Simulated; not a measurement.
A set of cells, compared by their density of states at the Fermi level.

Cell A: TaN (P-6m2), 2 atoms in the cell; this is a cell whose start was taken from, or built on, an entry of a structure database, and that this text hasn't matched to a measured one, k-point mesh 12×18×18 on the run's own vectors.
```
TaN
1.0
    0.00000     0.00000     2.89781
    2.95000     0.00000     0.00000
   -1.47500     2.55478     0.00000
Ta N
1 1
Direct
  0.50000   0.00000   0.00000
  0.00000   0.66667   0.33333
```

Cell B: TaN (rock salt, Fm-3m), 2 atoms in the cell, k-point mesh 14×14×14 on the run's own vectors.
```yaml
crystal:
  lattice:
    - [0.00000, 2.20862, 2.20862]
    - [2.20862, 0.00000, 2.20862]
    - [2.20862, 2.20862, 0.00000]
  atoms:
    - { symbol: Ta, position: [0.50000, 0.50000, 0.50000] }
    - { symbol: N, position: [0.00000, 0.00000, 0.00000] }
```

Plane-wave PAW calculations with the program, its default PAW set, cutoff 500 eV. The structures are at rest with PBE; other levels are single points on them. Neutral cells; Fermi-Dirac smearing of at most 0.05 eV in the solids, energies taken to zero width. The lattices are those relaxed with PBE, so at other levels the solids can be strained. Spin-orbit coupling is left out. A dispersion term ran beside these levels; it doesn't touch the electrons. Both spins, broadened by a Gaussian of 0.2 eV on the run's mesh.

**Question.** Give the density of states at the Fermi level (states/eV per atom) at the level r2SCAN, cell by cell.

**Answer.** 
| cell | r2SCAN |
|---|---|
| A | 0.03 |
| B | 0.42 |

With r2SCAN the value of B exceeds that of A by 0.39 states/eV per atom.
